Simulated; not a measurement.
Starting structure for SiCl3 on the (111) surface of silicon (2x1 π-bonded chains, buckling started the other way; a constructed slab, bottom: 2 H on 2 bottom sites), one in a cell of 52 Å², started at the site 'top Si #2'.

```
CELL_PARAMETERS angstrom
      7.73575     0.00000     0.00000
      0.00000     6.69935     0.00000
      0.00000     0.00000    31.00000
ATOMIC_POSITIONS crystal
  Si 0.00000 0.00000 0.35909
  Si 0.50000 0.00000 0.35909
  Si 0.25000 0.50000 0.35909
  Si 0.75000 0.50000 0.35909
  Si 0.00000 0.33333 0.38456
  Si 0.50000 0.33333 0.38456
  Si 0.25000 0.83333 0.38456
  Si 0.75000 0.83333 0.38456
  Si 0.00000 0.33718 0.46036
  Si 0.50000 0.33718 0.46036
  Si 0.25000 0.82915 0.46124
  Si 0.75000 0.82915 0.46124
  Si 0.25000 0.16598 0.48307
  Si 0.75000 0.16598 0.48307
  Si 0.00000 0.66697 0.48922
  Si 0.50000 0.66697 0.48922
  Si 0.25000 0.16478 0.55788
  Si 0.75000 0.16478 0.55788
  Si 0.00000 0.66551 0.56753
  Si 0.50000 0.66551 0.56753
  Si 0.00000 0.01223 0.58651
  Si 0.50000 0.01223 0.58651
  Si 0.25000 0.48623 0.59004
  Si 0.75000 0.48623 0.59004
  Si 0.00000 0.13023 0.65930
  Si 0.50000 0.13023 0.65930
  Si 0.25000 0.33737 0.66151
  Si 0.75000 0.33737 0.66151
  Si 0.00000 0.83527 0.70252
  Si 0.50000 0.83527 0.70252
  Si 0.25000 0.66701 0.68496
  Si 0.75000 0.66701 0.68496
  H  0.00000 0.00048 0.31059
  H  0.50000 0.00048 0.31059
  H  0.25000 0.49986 0.31055
  H  0.75000 0.49986 0.31055
  Si 0.25000 0.66701 0.75736
  Cl 0.49820 0.66701 0.77994
  Cl 0.12590 0.91521 0.77994
  Cl 0.12590 0.41881 0.77994
```

The numbers are results of PBE (plane waves to 420 eV, PAW), not measurements.

Set-up: 40 atoms, 12.2 Å thick at the start with caps and adatoms under the adsorbate (thin: gaps and levels are the slab's own); mesh 3x3x1; 0.01 eV smearing; dipole correction on; 20 atoms held, the rest relaxed; no symmetry held; spin-polarised, no spin-orbit, no U, no dispersion correction. Held atoms (counted from 1): 1, 2, 3, 4, 5, 6, 7, 8, 9, 10, 11, 12, 13, 14, 15, 16, 33, 34, 35, 36.

**Question.** Which atoms move most when this structure relaxes, how far, and what energy is gained?

**Answer.** the energy falls by 1.84 eV. The run ends with a moment of 1.0 μB a cell. At the end it is bonded to Si. In PBE this state lies 0.04 eV over the lowest of the starts that converged ('over Si at depth 1.3 Å #2'). Moves over a fifth of the largest (Å, atoms counted from 1):

```json
[
 {"atom": "Cl38", "Δx": "-0.27", "Δy": "-1.98", "Δz": "0.34"},
 {"atom": "Cl39", "Δx": "0.91", "Δy": "-0.92", "Δz": "1.26"},
 {"atom": "Si37", "Δx": "-0.02", "Δy": "-0.82", "Δz": "0.64"},
 {"atom": "Cl40", "Δx": "-0.72", "Δy": "-0.33", "Δz": "0.30"},
 {"atom": "Si31", "Δx": "0.00", "Δy": "-0.12", "Δz": "0.63"}
]
```

Path of the relaxation:

| step | E − E_final (eV) | largest force component (eV/Å) |
|---|---|---|
| 1 | 1.835 | 1.910 |
| 3 | 0.748 | 0.720 |
| 6 | 0.162 | 0.133 |
| 8 | 0.083 | 0.146 |
| 10 | 0.045 | 0.253 |
| 12 | 0.014 | 0.057 |
| 15 | 0.002 | 0.099 |
| 17 | 0.000 | 0.020 |
